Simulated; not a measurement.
Output of an unnamed-code run (abridged):

```
WARN the atoms were moved onto the symmetric positions of the space group found under crystal.symmetry.tolerance 1.0e-5 (fractional …
WARN dft: RAYON_NUM_THREADS=1 ignored (pool sized by the plan → 1); use --threads N
Pseudopotentials: kind: paw
Pseudopotential: Ag, paw, valence charge 19
Pseudopotential: O, paw, valence charge 6
Crystal: 6 atoms, lattice volume = 102.836 Å³
Basis set: ecut = 420 eV, 2007 PW (Γ), exchange–correlation on 64×64×64 points (8 copies of the dense FFT grid, shifted against one another)
Bands: 53, of which v1, the nominal top of the filled ones, is band 44 counted from 1 (43 counted from 0)
Symmetry: 48 space group operations
Space group: Pn-3m (ITA 224), of the structure as read, at distance tolerance 4.7e-5 Å
k-points: 20 of 216
Initial density: superposition of atomic densities (chi_scale 0.1, normalization cell, long waves kept (reshape's long-wave potential 0.00 eV rms))
Initial wavefunctions: pseudopotential atomic-orbital guess
Eigensolver: davidson
Functional: x = pbe(κ = 0.804, μ = 0.2195149727645171), c = pbe(β = 0.06672455060314922)
SCF iter   1: F=—  HF=-31493.248459 eV  |F-HF|=—  |Δ(HF+E_count)|=         —  Δρ=6.05e-2  dr2=3.08e0  ethr=3.10e-3  ⟨swp⟩=5.6  Hψ=3316  notcnv=0
all-band conjugate gradients solve this SCF's bands
preconditioner: auto → Kerker (q_TF=auto, 2.658 Å⁻¹)
SCF iter   2: F=—  HF=-31492.727027 eV  |F-HF|=—  |Δ(HF+E_count)|=   5.21e-1  S|Δr|=    0.00e0  Δρ=1.97e-2  dr2=2.38e-1  ethr=3.10e-3  ⟨swp⟩=2.2  Hψ=1894  notcnv=0  defer=47
SCF iter   3: F=—  HF=-31492.749856 eV  |F-HF|=—  |Δ(HF+E_count)|=   2.28e-2  S|Δr|=    0.00e0  Δρ=1.05e-2  dr2=8.68e-2  ethr=2.71e-4  ⟨swp⟩=1.0  Hψ=1013  notcnv=0  defer=47
SCF iter   4: F=—  HF=-31492.745165 eV  |F-HF|=—  |Δ(HF+E_count)|=   4.69e-3  S|Δr|=    0.00e0  Δρ=2.06e-3  dr2=7.27e-3  ethr=9.87e-5  ⟨swp⟩=2.6  Hψ=1726  notcnv=0  defer=47
SCF iter   5: F=—  HF=-31492.745190 eV  |F-HF|=—  |Δ(HF+E_count)|=   2.44e-5  S|Δr|=    0.00e0  Δρ=1.18e-3  dr2=1.33e-3  ethr=8.26e-6  ⟨swp⟩=2.1  Hψ=1554  notcnv=0  defer=47
SCF iter   6: F=—  HF=-31492.745148 eV  |F-HF|=—  |Δ(HF+E_count)|=   4.12e-5  S|Δr|=    0.00e0  Δρ=4.29e-4  dr2=1.32e-4  ethr=1.51e-6  ⟨swp⟩=2.0  Hψ=1799  notcnv=0  defer=47
SCF iter   7: F=—  HF=-31492.745188 eV  |F-HF|=—  |Δ(HF+E_count)|=   3.95e-5  S|Δr|=    0.00e0  Δρ=8.90e-5  dr2=6.88e-6  ethr=1.50e-7  ⟨swp⟩=2.0  Hψ=1563  notcnv=0  defer=47
SCF iter   8: F=—  HF=-31492.745077 eV  |F-HF|=—  |Δ(HF+E_count)|=   1.10e-4  S|Δr|=    0.00e0  Δρ=2.13e-5  dr2=5.88e-7  ethr=7.82e-9  ⟨swp⟩=2.0  Hψ=1570  notcnv=0  defer=49
SCF iter   9: F=-31492.745078 eV  HF=-31492.745078 eV  |F-HF|=3.71e-8  |Δ(HF+E_count)|=   6.32e-7  S|Δr|=    0.00e0  Δρ=5.82e-6  dr2=4.03e-8  ethr=1.14e-10  ⟨swp⟩=9.9  Hψ=4331  notcnv=0
SCF 1 converged in 9 iterations: F = -31492.745078 eV  dr2 = 4.03e-8
SCF converged after 9 iterations
Stability not checked (fill_not_monotonic)
Free energy (F): -31492.745078 eV
Harris-Foulkes:  -31492.745078 eV  (|F-HF|=3.71e-8)
Internal energy: -31492.791465 eV  (E = F + TS)
E sigma→0 (E₀):  -31492.760540 eV
Entropy (-TS):   0.046387 eV (7.731 meV/atom)
Fermi energy:    11.260897 eV
Step filling:    the computed levels leave a gap of 0.0638 eV = 0.2 smearing widths
--- Per-component energies (eV) ---
  E_band       = -1310.404686
  E_kinetic    = 2207.199313
  E_local      = -11064.756583  (includes V_loc(G=0)·N_el)
  E_nonlocal   = 236.302320
  E_hartree    = 5191.567833
  E_xc         = -775.069271
  E_vxc        = -982.016157  (∫ρ·V_xc dr)
  E_paw        = -16149.197459  (= ΣΔE_a)
  E_vpaw       = -2090.257043  (= ΣTr[D̂ρ^β])
  E_aug_tail   = 0.003163  (compensation charges beyond the density's cutoff)
  E_ewald      = -11138.840782
  E_smearing   = 0.046387  (= −TS)
  E_closure    = -0.000000  (closes the sum)
  Σ components = -31492.745078   (vs F -31492.745078, Δ=0.00e0)
--- Forces (eV/Å), atoms counted from 1 ---
  atom   1  Ag     0.00000000    -0.00000000    -0.00000000
   [... zero for the other atoms too ...]
  max |Σ_I F_I| component: 3.47e-18 eV/Å
--- Stress (GPa, compression-positive) ---
        6.918357       0.000000       0.000000
        0.000000       6.918357       0.000000
        0.000000       0.000000       6.918357
  P = ⅓ Tr σ = 6.9184 GPa (69.184 kbar)
  The stress holds the Pulay correction. Without it, at fixed plane waves, as pw.x and ABINIT print it: P = 6.6989 GPa
--- Band table (eV; the first three rows and the last of 20) ---
  k-point 0: bands = ["-79.8523", "-79.8494", "-79.8494", "-79.8494", "-43.4562", "-43.4249", "-43.4249", "-43.4249", "-43.3118", "-43.3118", "-43.2953", "-43.2953", "-43.2953", "-43.2877", "-43.2877", "-43.2877", "-7.8636", "-7.0932", "4.1523", [...]
  k-point 1: bands = ["-79.8521", "-79.8496", "-79.8494", "-79.8494", "-43.4541", "-43.4270", "-43.4249", "-43.4249", "-43.3107", "-43.3102", "-43.2964", "-43.2950", "-43.2950", "-43.2893", "-43.2881", "-43.2881", "-7.8150", "-7.1482", "4.2489", [...]
  k-point 2: bands = ["-79.8516", "-79.8502", "-79.8494", "-79.8494", "-43.4484", "-43.4327", "-43.4248", "-43.4248", "-43.3077", "-43.3058", "-43.2995", "-43.2941", "-43.2941", "-43.2938", "-43.2891", "-43.2891", "-7.6801", "-7.2957", "4.5033", [...]
  k-point 19: bands = ["-79.8504", "-79.8501", "-79.8501", "-79.8501", "-43.4574", "-43.4250", "-43.4250", "-43.4250", "-43.3097", "-43.3097", "-43.3097", "-43.2888", "-43.2888", "-43.2885", "-43.2885", "-43.2885", "-7.8039", "-7.1261", "4.3003", [...]
```

The structure:

```xyz
6
Lattice="4.6851 0.0000 0.0000 0.0000 4.6851 0.0000 0.0000 0.0000 4.6851" Properties=species:S:1:pos:R:3 pbc="T T T"
Ag     1.1713     1.1713     3.5138
Ag     1.1713     3.5138     1.1713
Ag     3.5138     3.5138     3.5138
Ag     3.5138     1.1713     1.1713
O      0.0000     0.0000     0.0000
O      2.3425     2.3425     2.3425
```

Question: Reconstruct the input of this run.

Answer: Other spellings and defaults could give the same log, and not every line can be read from it. The input that was run (DFT, PBE, plane waves, PAW files):

Unnamed-code input:
```yaml
crystal:
  lattice:
    - [4.685057, 0.000000, 0.000000]
    - [0.000000, 4.685057, 0.000000]
    - [0.000000, 0.000000, 4.685057]
  atoms:
    - { symbol: Ag, position_ang: [1.171264, 1.171264, 3.513793] }
    - { symbol: Ag, position_ang: [1.171264, 3.513793, 1.171264] }
    - { symbol: Ag, position_ang: [3.513793, 3.513793, 3.513793] }
    - { symbol: Ag, position_ang: [3.513793, 1.171264, 1.171264] }
    - { symbol: O, position_ang: [0.000000, 0.000000, 0.000000] }
    - { symbol: O, position_ang: [2.342528, 2.342528, 2.342528] }
basis:
  ecutwfc: 420.0
kpoints:
  mp_grid:
    grid: [6, 6, 6]
hamiltonian:
  xc: pbe
  pseudopotentials:
    paw: { folder: ./paw }
    kind: paw
scf:
  occupations:
    method: cold
    width: 0.272
output:
  forces: true
  eigenvalues: true
  stress: true
```

The starting cell comes from a database of computed structures (which also holds hypothetical and non-ambient phases and stackings), without a prior relaxation at this level. Its lattice was rescaled by a random factor within 2.5 % of one. With a pressure of about 7 GPa the cell is away from its equilibrium volume at this level. The unnamed code's pressure includes its estimate of the finite-basis (Pulay) stress. The gap of 0.0638 eV in the log is that of the levels on this k-mesh. It is much smaller than the smearing width, so it is unsure.

The unnamed code is an electronic-structure program.
